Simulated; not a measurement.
Starting structure for O on the unreconstructed (001) (indexed on the two-atom tetragonal cell) surface of TiAl (top plane Al), one in a 1x1 cell, started at the site 'bridge Al-Al (span 2.8 Å)'.

```yaml
crystal:
  lattice:
    - [2.82550, 0.00000, 0.00000]
    - [0.00000, 2.82550, 0.00000]
    - [0.00000, 0.00000, 27.50000]
  atoms:
    - { symbol: Al, position: [0.00000, 0.00000, 0.35580] }
    - { symbol: Ti, position: [0.50000, 0.50000, 0.42511] }
    - { symbol: Al, position: [0.00000, 0.00000, 0.50000] }
    - { symbol: Ti, position: [0.50000, 0.50000, 0.57489] }
    - { symbol: Al, position: [0.00000, 0.00000, 0.64420] }
    - { symbol: O, position: [0.00000, 0.50000, 0.69147] }
```

Method: PBE (plane waves to 420 eV, PAW).

Slab: 6 atoms, 7.9 Å thick at the start under the adsorbate (thin: gaps and levels are the slab's own); k 10x10x1, smearing 0.1 eV, dipole-corrected; 2 atoms held, the rest relaxed; start symmetry kept, larger cells not searched; no spin, no spin-orbit, no U, no dispersion correction.

Question: Where do the atoms end up after relaxation, and how much energy is released?

Answer: the energy falls by 1.09 eV. Largest moves (Å, atoms counted from 1):

| atom | Δx | Δy | Δz |
|---|---|---|---|
| Al5 | 0.00 | 0.00 | 0.24 |
| O6 | 0.00 | 0.00 | -0.14 |
| Ti4 | 0.00 | 0.00 | -0.08 |

Path of the relaxation:

```tsv
step	E − E_final (eV)	largest force component (eV/Å)
1	1.088	4.995
2	0.441	3.283
3	0.160	2.305
4	0.016	0.784
5	0.000	0.091
6	0.000	0.007
```
